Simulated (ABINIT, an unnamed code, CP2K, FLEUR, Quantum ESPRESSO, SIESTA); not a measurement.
# MoSe₂ (P6_3/mmc, 6 atoms in the cell) computed with different codes at matched settings

Self-consistent single point.

```xyz
6
Lattice="3.3490 0.0000 0.0000 -1.6745 2.9003 0.0000 0.0000 0.0000 13.9927" Properties=species:S:1:pos:R:3 pbc="T T T"
Mo     0.0000     0.0000     3.4982
Mo     0.0000     0.0000    10.4946
Se     0.0000     1.9335     5.1626
Se     1.6745     0.9668     8.8301
Se     1.6745     0.9668    12.1590
Se     0.0000     1.9335     1.8337
```

All programs got the same cell, k-point mesh and kind of occupations (some realise fixed ones as a very narrow smearing) (in the unnamed code's words: kpoints.mp_grid.grid = 7 7 2; scf.occupations.method = fixed); potentials, basis and cutoffs are each program's usual ones.

```csv
code,model,pressure (GPa),largest force (eV/Å),k-points,cutoff
Quantum ESPRESSO,"PBE, PSlibrary ultrasoft (PBE) pseudopotentials",-1.12,0.065,16,55 Ry
CP2K,"PBE, GPW, DZVP-MOLOPT-SR-GTH basis, GTH-PBE potentials (GTH_POTENTIALS)",-0.34,0.005,50,grid 500 Ry
unnamed code,"PBE, PAW files",-1.22,0.116,16,default
FLEUR,"PBE, all-electron FLAPW (FLEUR), scalar-relativistic valence",–,0.009,16,Kmax 3.6 1/bohr
ABINIT,"PBE, norm-conserving pseudopotentials (PseudoDojo nc-sr-05 PBE standard)",-1.07,0.098,16,1170 eV
SIESTA,"GGA PBE, numerical atomic orbitals DZP, PseudoDojo PBE standard norm-conserving potentials (rewritten from UPF to PSML)",3.77,0.837,53,grid 300 Ry
```

A dash marks a value that a program does not give, or that is left out as unsure.

The spread over the programs that give each value: pressure within 4.99 GPa; largest force within 0.832 eV/Å.

The starting cell comes from a database of computed structures (which also holds hypothetical and non-ambient phases and stackings), without a prior relaxation at this level. Its lattice was rescaled by a random factor within 2.5 % of one. On the unnamed code's run: Spin polarisation is off.

Problem. Why do the programs differ, and what cannot be compared?

Solution. Differences of this kind can come from the potentials, where these differ, and from what each basis and cutoff leave unconverged. The valence holds different numbers of electrons (Quantum ESPRESSO 52, CP2K 52, the unnamed code 92, FLEUR 92, ABINIT 92, SIESTA 92). The zero of total energies and Fermi levels follows the potentials and each program's conventions, so they are not compared here. CP2K and SIESTA use small atom-centred bases, whose incompleteness enters pressures, forces and empty levels differently from a plane-wave cutoff. FLEUR treats all electrons, but the usual bases taken here (sphere radii, linearisation, local orbitals, empty states) were not tested for convergence, so the values are no reference for the others. The unnamed code's pressure is given at a fixed set of plane waves, as the other plane-wave codes print theirs. The pressure of SIESTA (cutoff grid 300 Ry) stands apart; its basis, cutoff or potentials may be behind it, which these runs do not show. The programs reduce the same mesh by symmetry to different extents, which changes the work and not the result.

Left out of this page: GPAW (failed or unconverged); Elk (not drawn, or without a comparable value).

Keys are those of the unnamed code.
